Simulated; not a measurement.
Starting geometry of a relaxation of a model of amorphous La24O38 on silicon (001), as a machine-learned potential (CHGNet) left it. It is a model cell: composition and starting density were chosen by hand.

```
La12O19Si32
1.0
   10.94000     0.00000     0.00000
    0.00000    10.94000     0.00000
    0.00000     0.00000    22.02809
Si La O
64 24 38
Cartesian
  1.37430   1.45862   0.19704
  3.84588   3.81960   0.11289
  1.12888   6.71965   0.19391
  4.64200  10.00754   0.31273
  6.35534   0.88505   0.30712
  9.72100   4.34355   0.51438
  7.15527   7.28358   0.39913
  9.00954   9.02047   0.25240
 10.89959   2.65155   1.65023
  2.67975  10.82596   1.48736
 10.79763   8.18610   1.59512
  2.75057   5.49071   1.46474
  5.39794   2.64384   1.57836
  8.09045  10.78691   1.58891
  5.50826   8.28137   1.71949
  8.11644   5.55448   1.73064
  1.37405   4.07813   2.99386
  4.03245   1.30546   3.00838
  1.30627   9.52481   2.97892
  4.07711   6.83532   2.98210
  6.75382   4.06733   3.02023
  9.51874   1.27866   3.01893
  6.82974   9.55069   3.18035
  9.55583   6.81473   3.13550
 10.91386  10.87272   4.43509
  2.71346   2.70695   4.40260
  0.01199   5.42564   4.45679
  2.68884   8.16617   4.42414
  5.41207  10.90399   4.47714
  8.18229   2.67718   4.41681
  5.40958   5.44575   4.43225
  8.19628   8.16684   4.54812
  1.37802   1.31863   5.78592
  4.05184   4.06622   5.82848
  1.33366   6.79354   5.88582
  4.06541   9.51252   5.85592
  6.84755   1.28872   5.81656
  9.57844   4.04994   5.81676
  6.79439   6.78536   5.86214
  9.58038   9.49056   5.93108
  0.04890   2.66144   7.19228
  2.72203  10.91965   7.23636
  0.01161   8.10409   7.36091
  2.65185   5.43399   7.31348
  5.48457   2.64086   7.17005
  8.15375  10.83133   7.27434
  5.42204   8.09569   7.29161
  8.18963   5.43156   7.21819
  1.39538   3.94761   8.79892
  4.23443   1.25482   8.66310
  1.44212   9.57338   8.71854
  4.00255   6.77555   8.76130
  6.78897   4.07394   8.53740
  9.57695   1.29800   8.53635
  6.72813   9.40877   8.77051
  9.53115   6.60291   8.79368
  0.13757   0.11968   9.97972
  3.45595   3.08253   9.92339
 10.39781   4.50632  10.14413
  3.15619   8.77166  10.16715
  4.98255  10.38519  10.22191
  8.54615   3.02562   9.71650
  5.03570   4.94214   9.88165
  8.00827   7.92076  10.10607
  9.84951   8.01364  15.72090
  8.72443   0.47750  17.14391
  3.01899   8.82397  16.15095
  1.99362   3.09699  19.56894
  6.05351   6.48497  16.08984
  5.39928  10.68289  18.95841
  9.85070   2.00140  12.50001
  6.78873   4.45825  20.23432
  8.37465   5.66902  13.02402
  1.98185   4.00930  12.68023
  8.95125   1.42192  20.59419
  2.87674   0.28169  12.69325
  4.68422   2.59315  16.05066
  8.65627   4.06845  16.91262
  1.95445   5.30879  16.50529
  6.02233   2.49434  12.04042
  7.75842   8.19777  19.42939
  0.72801   9.62120  19.31504
  6.18666  10.48974  14.57790
  5.18069   7.54965  12.42922
  0.17241   8.38893  11.77000
 10.37209   5.97352  19.61925
  3.97441   7.41641  19.65225
  1.08135   1.49117  15.86022
  2.59489   2.57214  17.39214
 10.70129  10.71674  11.62310
  2.75192   3.90527  14.87757
  2.60632   2.63014  21.78659
  7.35448   7.34415  11.55721
  5.76131   8.41588  18.24560
  8.11532   5.65186  18.72284
  4.24055   4.21415  20.52423
  2.78742  10.91428  15.04549
  3.81262   6.46274  17.07159
  1.19476   7.41789  15.91302
  7.74967  10.55532  19.18261
  6.41840   6.73709  20.91043
  6.15504   6.07488  13.84287
  1.05993   1.95575  13.45577
  9.98099   7.52010  13.45024
 10.91082   5.44210  21.87960
  4.52828   9.37713  20.74530
  0.07938  10.73666  17.28520
  0.67711   1.12412  20.66459
  5.79347   0.53552  16.70286
  5.19350   1.67816  14.01011
  5.21433  10.60582  11.95189
  4.99227   8.54741  14.79208
  2.66980   8.73974  11.86109
  3.46218   2.52759  11.61482
 10.06434   8.07155  18.48392
  0.37507   4.54299  18.07671
  2.78537   9.17781  18.40154
  6.28114   4.16414  16.49338
  8.52289   6.12618  15.63792
  8.14122   9.70688  15.64952
  7.94836   3.27466  13.05671
  8.32700   2.42880  18.60565
 10.62107   4.40197  11.88389
  1.47095   7.24273  20.61133
  9.76478   2.21204  15.85714
  8.97954   3.78031  21.10806
```

Computed with PBE, scalar-relativistic without spin-orbit coupling (plane waves to 420 eV, PAW). Sampling: the zone centre alone; Fermi-Dirac width 0.05 eV; no spin polarisation. The cell may change along c alone.

Bonds are counted up to Si-Si 2.60 Å, Si-La 3.20 Å, Si-O 1.94 Å, La-La 3.96 Å, La-O 3.36 Å, O-O 1.58 Å. Two cations that share two anions don't count as bonded, nor two that share one unless they lie closer than Si-Si 2.38 Å, Si-La 3.11 Å, La-La 3.85 Å.

Question: What does the relaxation do?

Answer: The energy falls by 53 meV/atom in 21 steps, and the largest force component goes from 2.02 to 0.017 eV/Å. The run converged. The volume changes by -6.2 %, to 2474.1 Å³ (the energy change holds a step of up to some meV/atom where a fresh plane-wave basis is taken at the new cell). Stress components of up to 0.7 GPa stay. Mean coordination at one set of cut-offs (metal atoms count anions alone where O, N, F or Cl are present; crystal and film together): Si 3.89 to 4.03, La 5.21 to 5.29, O 3.71 to 3.76.

Question: Which 12 atoms move most, and how (Å, apart from the cell's own change and a common shift)?

Answer: 
```
atom     dx     dy     dz
----  -----  -----  -----
La80   0.11   1.00   0.40
O89    0.59  -0.69   0.36
O121   0.34   0.47   0.76
O116  -0.03  -0.38  -0.50
O120   0.22   0.26  -0.52
Si64   0.15   0.50   0.32
La72   0.16  -0.21  -0.51
O118   0.02   0.14   0.55
Si57   0.28   0.43   0.15
La86   0.35  -0.06  -0.38
O110   0.50   0.14  -0.04
O102  -0.16  -0.44  -0.19
```
